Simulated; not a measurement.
MgS (Immm), PBEsol with spin-orbit coupling, rigid bands: Condition of this run: uniaxial stress along [110] of 1 GPa (compression positive) (the target of the relaxation). band gap 2.67 eV, N_c = 1.40e19 cm⁻³ and N_v = 4.96e19 cm⁻³ at 300 K, conductivity masses along x (a = (-0.01, 2.58, 2.59) Å; b = (2.58, -0.01, 2.59) Å; c = (2.57, 2.57, 0.00) Å) of 0.367 mₑ (electrons) and 1.05 mₑ (holes). Take k_BT = 0.02585 eV.

Problem. What thermal injection velocity √(2k_BT/πm) limits a ballistic channel along the direction named?

Solution. 8.88e6 cm/s for electrons and 5.25e6 cm/s for holes, a ratio of √(m_h/m_e) = 1.69, for dilute carriers.

Problem. A film of it is 3 nm thick, with its normal along the direction named. Estimate the confinement energies in an infinite well.

Solution. ħ²π²/(2m t²) = 0.376 eV·nm²/(m/mₑ × t²) gives 114 meV for electrons and 39.8 meV for holes, so the gap would widen to about 2.82 eV. Finite barriers and nonparabolic bands lower this, and with several valleys or bands the heaviest mass along the normal sets the lowest level, not this average.

Problem. Find the intrinsic carrier density and the intrinsic Fermi level.

Solution. n_i = √(N_c N_v) exp(−E_g/2k_BT) = 2.64e19 × exp(−51.64) = 9.9e-4 cm⁻³. The level lies (k_BT/2) ln(N_v/N_c) = 16 meV from mid-gap (positive towards the conduction band). Each 0.1 eV added to the gap lowers n_i by a factor of 6.9.

Rigid, parabolic bands with the computed gap; masses take one relaxation time for all states.
